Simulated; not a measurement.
Starting geometry of a relaxation of a model of amorphous Ta18O49 on bcc Ta (110), as a machine-learned potential (CHGNet) left it. It is a model cell: composition and starting density were chosen by hand.

```yaml
crystal:
  lattice:
    - [9.95709, 0.00000, 0.00000]
    - [0.00000, 9.38764, 0.00000]
    - [0.00000, 0.00000, 20.00318]
  atoms:
    - { symbol: Ta, position: [0.17373, 0.98780, 0.01786] }
    - { symbol: Ta, position: [0.00566, 0.22232, 0.99859] }
    - { symbol: Ta, position: [0.14813, 0.49598, 0.00944] }
    - { symbol: Ta, position: [0.99669, 0.74831, 0.02738] }
    - { symbol: Ta, position: [0.50021, 0.98224, 0.01981] }
    - { symbol: Ta, position: [0.34975, 0.26267, 0.01081] }
    - { symbol: Ta, position: [0.52038, 0.49091, 0.02304] }
    - { symbol: Ta, position: [0.33611, 0.71877, 0.01550] }
    - { symbol: Ta, position: [0.82685, 0.97986, 0.01876] }
    - { symbol: Ta, position: [0.67591, 0.23207, 0.01458] }
    - { symbol: Ta, position: [0.83414, 0.49173, 0.01604] }
    - { symbol: Ta, position: [0.67016, 0.73576, 0.02589] }
    - { symbol: Ta, position: [0.00107, 0.99633, 0.13262] }
    - { symbol: Ta, position: [0.16500, 0.24407, 0.12749] }
    - { symbol: Ta, position: [0.00278, 0.49775, 0.13459] }
    - { symbol: Ta, position: [0.17178, 0.74766, 0.13783] }
    - { symbol: Ta, position: [0.33606, 0.99680, 0.13611] }
    - { symbol: Ta, position: [0.50271, 0.24574, 0.13172] }
    - { symbol: Ta, position: [0.32878, 0.49285, 0.13061] }
    - { symbol: Ta, position: [0.49639, 0.74404, 0.13833] }
    - { symbol: Ta, position: [0.66791, 0.99657, 0.13512] }
    - { symbol: Ta, position: [0.84111, 0.24596, 0.13017] }
    - { symbol: Ta, position: [0.67177, 0.49436, 0.13769] }
    - { symbol: Ta, position: [0.83390, 0.74721, 0.14143] }
    - { symbol: Ta, position: [0.16056, 0.00499, 0.25049] }
    - { symbol: Ta, position: [0.99827, 0.25504, 0.25205] }
    - { symbol: Ta, position: [0.16942, 0.50194, 0.25129] }
    - { symbol: Ta, position: [0.00401, 0.75526, 0.25635] }
    - { symbol: Ta, position: [0.50474, 0.00682, 0.25087] }
    - { symbol: Ta, position: [0.32838, 0.25063, 0.24914] }
    - { symbol: Ta, position: [0.49043, 0.49977, 0.24900] }
    - { symbol: Ta, position: [0.33289, 0.75354, 0.25896] }
    - { symbol: Ta, position: [0.83308, 0.00473, 0.25111] }
    - { symbol: Ta, position: [0.67068, 0.25536, 0.25018] }
    - { symbol: Ta, position: [0.83584, 0.50526, 0.25080] }
    - { symbol: Ta, position: [0.65923, 0.75553, 0.25638] }
    - { symbol: Ta, position: [0.99083, 0.00951, 0.36786] }
    - { symbol: Ta, position: [0.15650, 0.25478, 0.37108] }
    - { symbol: Ta, position: [0.00096, 0.52018, 0.36320] }
    - { symbol: Ta, position: [0.15848, 0.76836, 0.38442] }
    - { symbol: Ta, position: [0.33539, 0.00267, 0.35706] }
    - { symbol: Ta, position: [0.50084, 0.25752, 0.36425] }
    - { symbol: Ta, position: [0.32633, 0.51004, 0.37385] }
    - { symbol: Ta, position: [0.50065, 0.76894, 0.38843] }
    - { symbol: Ta, position: [0.67112, 0.01356, 0.36866] }
    - { symbol: Ta, position: [0.82834, 0.27314, 0.37386] }
    - { symbol: Ta, position: [0.65795, 0.51877, 0.35849] }
    - { symbol: Ta, position: [0.82766, 0.76031, 0.37013] }
    - { symbol: Ta, position: [0.12003, 0.03205, 0.83182] }
    - { symbol: Ta, position: [0.34548, 0.28897, 0.50835] }
    - { symbol: Ta, position: [0.29857, 0.57826, 0.64409] }
    - { symbol: Ta, position: [0.76310, 0.90995, 0.82344] }
    - { symbol: Ta, position: [0.05018, 0.06292, 0.53656] }
    - { symbol: Ta, position: [0.48034, 0.14219, 0.87648] }
    - { symbol: Ta, position: [0.22711, 0.65574, 0.83469] }
    - { symbol: Ta, position: [0.82074, 0.54135, 0.47227] }
    - { symbol: Ta, position: [0.57727, 0.72083, 0.89296] }
    - { symbol: Ta, position: [0.96895, 0.37139, 0.81121] }
    - { symbol: Ta, position: [0.71653, 0.19745, 0.54145] }
    - { symbol: Ta, position: [0.96113, 0.40591, 0.63561] }
    - { symbol: Ta, position: [0.62584, 0.41088, 0.89506] }
    - { symbol: Ta, position: [0.04386, 0.72263, 0.53205] }
    - { symbol: Ta, position: [0.59097, 0.89884, 0.66027] }
    - { symbol: Ta, position: [0.34381, 0.88988, 0.74690] }
    - { symbol: Ta, position: [0.69571, 0.88040, 0.49710] }
    - { symbol: Ta, position: [0.66106, 0.53871, 0.61789] }
    - { symbol: O, position: [0.24990, 0.59303, 0.92425] }
    - { symbol: O, position: [0.22107, 0.69343, 0.57902] }
    - { symbol: O, position: [0.98727, 0.57801, 0.95775] }
    - { symbol: O, position: [0.66173, 0.74709, 0.60245] }
    - { symbol: O, position: [0.35415, 0.07899, 0.95718] }
    - { symbol: O, position: [0.33785, 0.15268, 0.42743] }
    - { symbol: O, position: [0.06985, 0.53842, 0.81354] }
    - { symbol: O, position: [0.17236, 0.97212, 0.73612] }
    - { symbol: O, position: [0.09831, 0.05558, 0.92830] }
    - { symbol: O, position: [0.85081, 0.74869, 0.51154] }
    - { symbol: O, position: [0.98833, 0.52110, 0.54718] }
    - { symbol: O, position: [0.04049, 0.15142, 0.44448] }
    - { symbol: O, position: [0.53190, 0.22605, 0.52625] }
    - { symbol: O, position: [0.47991, 0.02338, 0.71880] }
    - { symbol: O, position: [0.59414, 0.95732, 0.86351] }
    - { symbol: O, position: [0.64658, 0.51887, 0.52594] }
    - { symbol: O, position: [0.40215, 0.76672, 0.82149] }
    - { symbol: O, position: [0.82113, 0.40663, 0.86478] }
    - { symbol: O, position: [0.25347, 0.67123, 0.73241] }
    - { symbol: O, position: [0.63862, 0.02247, 0.59126] }
    - { symbol: O, position: [0.22798, 0.14176, 0.54769] }
    - { symbol: O, position: [0.81417, 0.31694, 0.47897] }
    - { symbol: O, position: [0.03069, 0.90043, 0.59177] }
    - { symbol: O, position: [0.91962, 0.32274, 0.72396] }
    - { symbol: O, position: [0.54918, 0.54977, 0.83859] }
    - { symbol: O, position: [0.84018, 0.14568, 0.95266] }
    - { symbol: O, position: [0.17271, 0.32275, 0.95424] }
    - { symbol: O, position: [0.62424, 0.23216, 0.83394] }
    - { symbol: O, position: [0.13740, 0.46108, 0.66192] }
    - { symbol: O, position: [0.72352, 0.87879, 0.72845] }
    - { symbol: O, position: [0.83631, 0.56108, 0.66065] }
    - { symbol: O, position: [0.32588, 0.03764, 0.83271] }
    - { symbol: O, position: [0.12974, 0.81994, 0.84970] }
    - { symbol: O, position: [0.41482, 0.80108, 0.65996] }
    - { symbol: O, position: [0.31817, 0.67280, 0.43694] }
    - { symbol: O, position: [0.97529, 0.22788, 0.58719] }
    - { symbol: O, position: [0.20329, 0.38658, 0.45133] }
    - { symbol: O, position: [0.45566, 0.40518, 0.43809] }
    - { symbol: O, position: [0.92563, 0.01691, 0.81748] }
    - { symbol: O, position: [0.43968, 0.82779, 0.94629] }
    - { symbol: O, position: [0.73458, 0.33020, 0.61641] }
    - { symbol: O, position: [0.41979, 0.33071, 0.90812] }
    - { symbol: O, position: [0.33484, 0.42984, 0.57461] }
    - { symbol: O, position: [0.78269, 0.73436, 0.86276] }
    - { symbol: O, position: [0.51489, 0.82031, 0.48757] }
    - { symbol: O, position: [0.10967, 0.88324, 0.47289] }
    - { symbol: O, position: [0.84169, 0.03796, 0.51827] }
    - { symbol: O, position: [0.11034, 0.23857, 0.82309] }
    - { symbol: O, position: [0.49329, 0.53089, 0.66415] }
```

Computed with PBE, scalar-relativistic without spin-orbit coupling (plane waves to 420 eV, PAW). Sampling: a 2×2×1 Γ-centred mesh; Fermi-Dirac width 0.1 eV; no spin polarisation. The cell may change along c alone.

Neighbours within Ta-Ta 3.12 Å, Ta-O 2.50 Å, O-O 1.58 Å count as bonded. Two cations that share two anions don't count as bonded, nor two that share one unless they lie closer than Ta-Ta 3.04 Å.

Task: What does the relaxation do?

Result: The energy falls by 61 meV/atom in 46 steps, and the largest force component goes from 1.64 to 0.025 eV/Å. Self-consistency was reached. The volume changes by -0.1 %, to 1867.1 Å³ (the energy change holds a step of up to some meV/atom where a fresh plane-wave basis is taken at the new cell). Stress components of up to 2.9 GPa stay. Mean coordination at one set of cut-offs (metal atoms count anions alone where O, N, F or Cl are present; crystal and film together): Ta 1.91 to 1.98, O 2.57 to 2.67.

Task: Which 12 atoms move most, and how (Å, apart from the cell's own change and a common shift)?

Result: 
```csv
atom,dx,dy,dz
Ta52,-0.26,1.39,-0.25
O96,-0.19,1.33,-0.16
O110,-0.03,1.29,-0.38
O70,-0.06,0.02,1.20
O91,0.96,0.55,-0.11
O105,-0.03,0.96,-0.04
O108,0.59,0.64,-0.15
O112,0.50,0.10,-0.70
Ta54,0.20,0.41,0.66
Ta57,0.35,0.62,-0.32
O89,0.08,0.22,-0.72
O82,0.29,0.34,0.47
```
